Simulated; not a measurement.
## A computed series for GaSb: response to strain

The reference is GaSb in the zinc blende structure (space group F-43m, No. 216; a = 6.111 Å). Axes: x, y, z lie along the cube axes.

Strains are applied to the cell and any free atomic positions relax.

All numbers come from PBEsol, PAW, 420 eV (without spin-orbit coupling).

Notes on the quantities. pressure: mean of the normal stresses, compression positive; energy relative to the base: free energy F.

```csv
variant,pressure,volume per atom,band gap,energy relative to the base
base,0.0 GPa,28.53 Å³,zero,0 meV/atom
uniaxial strain ε_zz = −3.00 %,1.7 GPa,27.68 Å³,0.10 eV,+6.6 meV/atom
uniaxial strain ε_zz = −2.00 %,1.1 GPa,27.96 Å³,0.07 eV,+2.9 meV/atom
uniaxial strain ε_zz = −1.50 %,0.8 GPa,28.10 Å³,zero,+1.6 meV/atom
uniaxial strain ε_zz = −1.00 %,0.5 GPa,28.25 Å³,zero,+0.7 meV/atom
uniaxial strain ε_zz = −0.50 %,0.3 GPa,28.39 Å³,zero,+0.2 meV/atom
uniaxial strain ε_zz = +0.50 %,(withheld),28.68 Å³,zero,+0.2 meV/atom
uniaxial strain ε_zz = +1.50 %,-0.7 GPa,28.96 Å³,zero,+1.6 meV/atom
uniaxial strain ε_zz = +2.00 %,-1.0 GPa,29.10 Å³,zero,+2.8 meV/atom
uniaxial strain ε_zz = +3.00 %,-1.4 GPa,29.39 Å³,zero,+6.3 meV/atom
```

Problem. Complete the table.

Solution. 
- uniaxial strain ε_zz = +0.50 %, pressure: -0.3 GPa

Spin-orbit coupling, missing from the scalar runs, can matter with Sb. Stability against distortions was not tested. All final runs are without spin polarisation. Gaps under 0.05 eV, about the width of the smearing, are given as zero. A zero or small gap of GaSb can be the functional's error rather than a property of the material.
